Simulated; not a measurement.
PbI2 (R-3m, No. 166, 6 atoms in the cell; start mp-569595) was calculated with r²SCAN-D4 (PAW).

Numerical settings: plane-wave cutoff 500 eV, 10×10×10 k mesh, gaussian smearing 0.02 eV, scalar-relativistic PAW data made under PBE.

Cell (relaxed at this level):

```
PbI2
1.0
    2.29751     1.32647    14.28625
   -2.29751     1.32647    14.28625
    0.00000    -2.65294    14.28625
Pb I
2 4
Direct
  0.58326   0.58326   0.58326
  0.41674   0.41674   0.41674
  0.12703   0.12703   0.12703
  0.87297   0.87297   0.87297
  0.29353   0.29353   0.29353
  0.70647   0.70647   0.70647
```

### Question
Give the computed band gap.

### Answer

- band gap: 2.68 eV (on the SCF k mesh)

Note: the relaxation could not lower the start's symmetry, so the cell can be a saddle point above a distorted one.

Spin–orbit coupling is not included; with these elements it can move the gap by several tenths of an eV or more.

Static lattice: no zero-point or thermal effects.

A start named mp-… is a Materials Project structure, which need not be a measured phase.
